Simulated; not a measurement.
Starting geometry of a relaxation of a model of amorphous Si₂₆O₃₆C₈, as a machine-learned potential (CHGNet) left it. It is a model cell: composition and starting density were chosen by hand, and all elements were melted together.

```
CELL_PARAMETERS angstrom
     10.19413     0.00000     0.00000
      0.00000    10.19413     0.00000
      0.00000     0.00000    10.19413
ATOMIC_POSITIONS crystal
  Si 0.54324 0.00883 0.38010
  Si 0.22108 0.56407 0.06565
  Si 0.73828 0.84363 0.66340
  Si 0.75989 0.92400 0.17338
  Si 0.13592 0.45999 0.63807
  Si 0.29216 0.33011 0.08290
  Si 0.92080 0.08510 0.62479
  Si 0.72063 0.63176 0.17749
  Si 0.23733 0.71720 0.69178
  Si 0.80457 0.26002 0.16204
  Si 0.20130 0.15831 0.60273
  Si 0.12808 0.63966 0.42910
  Si 0.52768 0.76536 0.57302
  Si 0.66728 0.27879 0.39231
  Si 0.63432 0.51012 0.91448
  Si 0.06282 0.36055 0.08305
  Si 0.94637 0.13699 0.93605
  Si 0.54882 0.56570 0.42239
  Si 0.84701 0.56487 0.60803
  Si 0.21351 0.89753 0.94024
  Si 0.64456 0.26967 0.74799
  Si 0.91888 0.54152 0.38937
  Si 0.60487 0.97352 0.91571
  Si 0.28272 0.11851 0.30574
  Si 0.39878 0.19290 0.81720
  Si 0.06466 0.95377 0.15540
  O  0.21221 0.56299 0.73545
  O  0.50536 0.90832 0.49742
  O  0.14685 0.04974 0.25450
  O  0.39283 0.74676 0.66948
  O  0.71497 0.53023 0.05502
  O  0.15350 0.30289 0.65016
  O  0.07458 0.06015 0.58731
  O  0.72308 0.77937 0.11650
  O  0.33255 0.22431 0.95818
  O  0.58227 0.15183 0.44231
  O  0.59642 0.41183 0.44479
  O  0.66957 0.94950 0.30327
  O  0.91858 0.10904 0.78255
  O  0.40927 0.40965 0.65951
  O  0.83824 0.71788 0.67116
  O  0.85638 0.61413 0.25941
  O  0.91750 0.93159 0.21421
  O  0.69980 0.89775 0.80919
  O  0.31238 0.25081 0.22331
  O  0.17619 0.80889 0.80897
  O  0.54486 0.11131 0.83680
  O  0.30142 0.10792 0.71875
  O  0.59358 0.61390 0.27323
  O  0.69034 0.36124 0.87638
  O  0.15306 0.74327 0.55377
  O  0.01699 0.27967 0.94891
  O  0.06227 0.51683 0.04029
  O  0.97977 0.48904 0.66867
  O  0.18463 0.49857 0.48637
  O  0.88192 0.22688 0.55063
  O  0.66077 0.28078 0.22987
  O  0.82114 0.96622 0.58806
  O  0.41130 0.02288 0.28894
  O  0.20259 0.71678 0.30335
  O  0.05061 0.02444 0.00108
  O  0.27090 0.15866 0.46010
  C  0.47336 0.32931 0.72000
  C  0.92948 0.35976 0.35704
  C  0.95637 0.32524 0.22398
  C  0.71487 0.03258 0.04307
  C  0.16966 0.82128 0.09853
  C  0.84577 0.27126 0.42993
  C  0.19622 0.70891 0.17019
  C  0.79699 0.14119 0.02991
```

The numbers are results of PBE, scalar-relativistic without spin-orbit coupling (plane waves to 420 eV, PAW), not measurements. Sampling: the zone centre alone; Fermi-Dirac width 0.02 eV; no spin polarisation. The cell may change its shape at fixed volume.

Bonds are counted up to Si-Si 2.60 Å, Si-O 1.92 Å, Si-C 2.19 Å, O-O 1.58 Å, O-C 1.60 Å, C-C 1.78 Å. Two cations that share two anions don't count as bonded, nor two that share one unless they lie closer than Si-Si 2.38 Å, Si-C 2.00 Å, C-C 1.63 Å.

Task: What does the relaxation do?

Result: The energy falls by 113 meV/atom in 33 steps, and the largest force component goes from 1.78 to 0.018 eV/Å. The run converged. Stress components of up to 2.9 GPa stay. Mean coordination at one set of cut-offs (all bonds within the cut-offs count, Si-Si and C-C too): Si 3.58 to 3.69, O 1.97 to 2.00, C 3.00 to 3.00. A later run seeded with moments kept them and lay lower, so this end isn't the lowest state found.

Task: Which 6 atoms move most, and how (Å, apart from the cell's own change and a common shift)?

Result: 
| atom | dx | dy | dz |
|---|---|---|---|
| Si21 | 0.18 | 1.44 | -0.10 |
| Si20 | 1.02 | -0.95 | 0.08 |
| O49 | -0.52 | -0.56 | 0.62 |
| O28 | 0.05 | -0.70 | -0.63 |
| Si18 | 0.05 | -0.61 | 0.65 |
| O40 | 0.29 | -0.05 | -0.78 |
